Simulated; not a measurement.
BP, response to strain

Start from BP in the zinc blende structure (space group F-43m, No. 216).

```yaml
crystal:
  lattice:
    - [0.00000, 2.27418, 2.27418]
    - [2.27418, 0.00000, 2.27418]
    - [2.27418, 2.27418, 0.00000]
  atoms:
    - { symbol: B, position: [0.00000, 0.00000, 0.00000] }
    - { symbol: P, position: [0.25000, 0.25000, 0.25000] }
```

Cartesian axes are those of the cell as printed.

Strains are applied to the cell and any free atomic positions relax.

Level of theory: PBE, PAW, 420 eV (spin-orbit coupling left out).

Candidates:
(a) uniaxial strain ε_zz = −0.50 %
(b) uniaxial strain ε_zz = +0.50 %
(c) uniaxial strain ε_zz = +2.50 %

Base values:

```
Item        Value
--------  -------
Band gap  1.25 eV
```

Question: Order them by band gap, lowest first.

Answer: (c) uniaxial strain ε_zz = +2.50 % (1.10 eV), (a) uniaxial strain ε_zz = −0.50 % (1.17 eV), (b) uniaxial strain ε_zz = +0.50 % (1.22 eV)

Stability against distortions was not tested.
